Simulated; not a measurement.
Start of a relaxation of HfS2 on PtSe2 (PtSe2 octahedral (1T); HfS2 octahedral (1T); facing S atop Se, which symmetry holds and which is mostly a maximum against sliding; layers strained to one cell):

```
CELL_PARAMETERS angstrom
      3.70673     0.00000     0.00000
     -1.85337     3.21013     0.00000
      0.00000     0.00000    26.62000
ATOMIC_POSITIONS crystal
  Se 0.66667 0.33333 0.33809
  Pt 0.00000 0.00000 0.38730
  Se 0.33333 0.66667 0.43651
  S  0.33333 0.66667 0.55297
  Hf 0.66667 0.33333 0.60744
  S  0.00000 0.00000 0.66191
```

These are PBE (plane waves to 420 eV, PAW) values and carry that method's errors. No spin–orbit coupling. Its k-point mesh 9×9×1, Fermi–Dirac width 0.01 eV. A dipole correction is on.

Without a dispersion term the force test is met over a range of spacings. Held fixed: the whole cell; free forces relaxed under 0.012 eV/Å.

Task: What does it relax into, and how much energy is released?

Result: The energy falls by 0.173 eV, and the end has space group P3m1, which the start had and the run cannot lower; the largest move of an atom within the cell is 0.699 Å (S4).

```
CELL_PARAMETERS angstrom
      3.70673     0.00000     0.00000
     -1.85337     3.21013     0.00000
      0.00000     0.00000    26.62000
ATOMIC_POSITIONS crystal
  Se 0.66667 0.33333 0.31210
  Pt 0.00000 0.00000 0.36212
  Se 0.33333 0.66667 0.41213
  S  0.33333 0.66667 0.57924
  Hf 0.66667 0.33333 0.63263
  S  0.00000 0.00000 0.68601
```
